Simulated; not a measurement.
Related cells compared by their Bader charge of Ti.

Cell A: a periodic stack of composition Ti10Al2N8, 4.84 g/cm³, strained in plane, with a, b and their angle held at those of TiN (rock salt, Fm-3m); metallic (partly filled levels) with PBE; spin state with PBE: run without spin, k-point mesh 11×11×1.
```xyz
20
Lattice="3.0031 0.0000 0.0000 -1.5016 2.6008 0.0000 0.0000 0.0000 28.3390" Properties=species:S:1:pos:R:3 pbc="T T T"
N      0.0000     0.0000     0.0465
Ti     0.0000     1.7338     1.1793
Al     1.5016     0.8669     3.4247
Ti     0.0000     1.7338     5.6731
N      0.0000     0.0000     6.8342
Ti     1.5016     0.8669     7.9952
Al     0.0000     1.7338    10.2437
Ti     1.5016     0.8669    12.4892
N      0.0000     0.0000    13.6220
Ti     0.0000     1.7338    14.8458
N      1.5016     0.8669    16.0920
Ti     0.0000     0.0000    17.3491
N      0.0000     1.7338    18.5468
Ti     1.5016     0.8669    19.7559
N      0.0000     0.0000    21.0037
Ti     0.0000     1.7338    22.2515
N      1.5016     0.8669    23.4606
Ti     0.0000     0.0000    24.6583
N      0.0000     1.7338    25.9154
Ti     1.5016     0.8669    27.1617
```

Cell B: a periodic stack of composition Ti30Al6N23, 4.81 g/cm³, strained in plane, with a, b and their angle held at those of TiN (rock salt, Fm-3m); metallic (partly filled levels) with PBE; spin state with PBE: no moments, k-point mesh 5×5×1.
```xyz
59
Lattice="5.2015 0.0000 0.0000 2.6008 4.5047 0.0000 0.0000 0.0000 28.3118" Properties=species:S:1:pos:R:3 pbc="T T T"
N      5.2015     3.0031     0.0365
Ti     4.3344     1.5011     1.1633
Al     3.4671     3.0031     3.4135
Ti     4.3347     1.5018     5.6633
N      5.2015     3.0031     6.8185
Ti     3.4689     3.0031     7.9739
Al     4.3288     1.4915    10.2243
Ti     3.4102     3.0031    12.4693
Ti     4.2868     1.4188    14.8949
N      3.4871     3.0031    16.0853
Ti     5.2015     3.0031    17.2980
N      4.3385     1.5084    18.5413
Ti     3.4680     3.0031    19.7575
N      5.2015     3.0031    20.9861
Ti     4.3339     1.5004    22.2140
N      3.4702     3.0031    23.4371
Ti     5.2015     3.0031    24.6418
N      4.3338     1.5002    25.8787
Ti     3.4627     3.0031    27.1215
N      2.6008     1.5016     0.0389
Ti     1.7336     0.0004     1.1633
Al     0.8672     1.5010     3.4135
Ti     1.7340    -0.0002     5.6633
N      2.6008     1.5016     6.8193
Ti     0.8663     1.5026     7.9739
Al     1.7280     0.0101    10.2243
Ti     0.8957     1.4517    12.4693
N      2.6008     1.5016    13.6258
Ti     1.6861     0.0827    14.8949
N      0.8572     1.5184    16.0853
Ti     2.6008     1.5016    17.3425
N      1.7378    -0.0068    18.5413
Ti     0.8668     1.5018    19.7575
N      2.6008     1.5016    20.9804
Ti     1.7332     0.0012    22.2140
N      0.8657     1.5037    23.4371
Ti     2.6008     1.5016    24.6253
N      1.7331     0.0013    25.8787
Ti     0.8694     1.4973    27.1215
N      0.0000     0.0000     0.0389
Ti     1.7343     3.0031     1.1633
Al     3.4680     0.0005     3.4135
Ti     1.7336     3.0031     5.6633
N      0.0000     0.0000     6.8193
Ti     3.4671    -0.0010     7.9739
Al     1.7455     3.0031    10.2242
Ti     3.4964     0.0498    12.4693
N      0.0000     0.0000    13.6258
Ti     1.8294     3.0031    14.8949
N      3.4580    -0.0168    16.0853
Ti     0.0000     0.0000    17.3425
N      1.7260     3.0031    18.5413
Ti     3.4675    -0.0002    19.7575
N      0.0000     0.0000    20.9804
Ti     1.7352     3.0031    22.2140
N      3.4665    -0.0021    23.4371
Ti     0.0000     0.0000    24.6253
N      1.7354     3.0031    25.8787
Ti     3.4702     0.0043    27.1215
```

Plane-wave PAW calculations with the program, its default PAW set, cutoff 420 eV. The structures are at rest with PBE, within the held lattices. Neutral cells; Fermi-Dirac smearing of at most 0.05 eV in the solids, energies taken to zero width. Larger cells are relaxed from a start prepared with the learned potential CHGNet, on a coarser mesh till forces fall under 0.03 eV/Å, which some starts already meet. The structures are the rest points that the relaxations reached, not proven lowest. No correction for cell size. A dispersion term ran beside these levels; it doesn't touch the electrons. Electrons of density maxima off the nuclei are shared among the atoms. Mean over the atoms, with the range where they differ; positive means electrons lost.

Q: Predict the Bader charge of Ti (e) of each cell with PBE.

A: 
| cell | PBE |
|---|---|
| A | 1.56 (1.28 to 1.75) |
| B | 1.51 (1.01 to 1.77) |

With PBE the value of A exceeds that of B by 0.05 e.
